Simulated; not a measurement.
Cost and result by functional for the surface energy of the (111) surface of fluorite in its 1x1 cell (cut with top plane F, bottom plane F), outermost plane spacing 0.80 Å in the ideal cut, in the program (plane waves, PAW). Single points on the PBE structure, on one kind of machine; costs are rough ratios of the slab run's core time (references not counted) to the cheapest single point. r2SCAN's cost holds its higher cutoff (500 against 420 eV). Differences are taken against HSE06 for comparison alone: no measured value is at hand, so the table doesn't rank accuracy. HSE06 ran on a coarser k-mesh, which lowers its cost; in a wide-gap insulator like fluorite this should change the surface energy little.

Set-up: 12 atoms, Ca4F8, 11.1 Å thick at the start; mesh 8x8x1; 0.025 eV smearing; dipole correction on; all atoms relaxed; start symmetry kept, larger cells not searched; no spin, no spin-orbit, no U. These notes are the PBE run's.

| functional | relative cost | surface energy (J/m²) | less HSE06 (J/m²) |
|---|---|---|---|
| RPBE | 1 | 0.23 | -0.20 |
| PBEsol | 1 | 0.46 | 0.03 |
| LDA | 1 | 0.63 | 0.20 |
| r2SCAN | 2 | 0.52 | 0.10 |
| HSE06 | 10 | 0.43 | 0.00 |
| PBE (the relaxed run's value) | – | 0.37 | -0.06 |

The values span 0.40 J/m², while the single points' costs differ by a factor of roughly 10. Differences are of unrounded values.

The program is an electronic-structure code.
